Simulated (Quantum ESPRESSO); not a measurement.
Quantum ESPRESSO 7.5, DFT, PBE, plane waves, PseudoDojo 0.5 standard norm-conserving PBE (local tails restored to the Coulomb form): hBN sheet, 2x2, atoms displaced (B4N4), 8 atoms. Basis and mesh were picked for this test and aren't claimed converged.

- cell = 5.01, 5.01, 30.00 Å; 90, 90, 120°
- distance to the nearest atom = 1.21 to 1.44 Å
- task = scf
- k mesh = 3×3×1
- ecutwfc = 84 Ry
- ecutrho = 336 Ry
- occupations = fixed
- conv_thr = 8e-09 Ry
- tprnfor = true
- tstress = false
- k-point pools (-nk) = 2
- diagonalization = david (default)
- k-points computed = 5
- bands = 16
- electrons = 32
- G-vectors of the density = 457399
- FFT grid = 60×60×360

One run each.

All on 8 ranks. Base settings, kept where nothing else is said: mixing_mode = plain (default), mixing_beta = 0.7 (default), mixing_ndim = 8 (default). The settings tried:
- mixing_beta = 0.2
- mixing_beta = 0.1
- mixing_mode = TF, mixing_beta = 1
- mixing_ndim = 16
- the base settings
- mixing_mode = local-TF
- mixing_mode = TF, mixing_beta = 0.2
- mixing_mode = local-TF, mixing_beta = 0.4
- mixing_mode = local-TF, mixing_beta = 0.2
- mixing_ndim = 2
- mixing_mode = TF
- mixing_beta = 0.4
- mixing_ndim = 4
- mixing_beta = 1
- mixing_mode = TF, mixing_beta = 0.4
- mixing_mode = local-TF, mixing_beta = 0.1
- mixing_mode = TF, mixing_beta = 0.1

Which settings need the fewest SCF iterations, which the most, and do any fail to converge?

Fewest SCF iterations, with those close behind: the base settings (13); mixing_beta = 0.4 (13); mixing_ndim = 16 (14); mixing_beta = 1 (15); mixing_ndim = 2 (15); mixing_ndim = 4 (15). Most among those that reach the base run's result: mixing_mode = TF, mixing_beta = 0.2 (82). No convergence: mixing_mode = TF, mixing_beta = 0.1 (not converged after the 100 iterations allowed).

```tsv
setting	SCF iterations	end
the base settings	13	converged
mixing_beta = 0.4	13	converged
mixing_ndim = 16	14	converged
mixing_beta = 1	15	converged
mixing_ndim = 2	15	converged
mixing_ndim = 4	15	converged
mixing_beta = 0.2	18	converged
mixing_mode = local-TF	21	converged
mixing_beta = 0.1	26	converged
mixing_mode = local-TF, mixing_beta = 0.4	28	converged
mixing_mode = local-TF, mixing_beta = 0.2	37	converged
mixing_mode = TF	43	converged
mixing_mode = TF, mixing_beta = 1	43	converged
mixing_mode = local-TF, mixing_beta = 0.1	51	converged
mixing_mode = TF, mixing_beta = 0.4	55	converged
mixing_mode = TF, mixing_beta = 0.2	82	converged
mixing_mode = TF, mixing_beta = 0.1	100	not converged
```
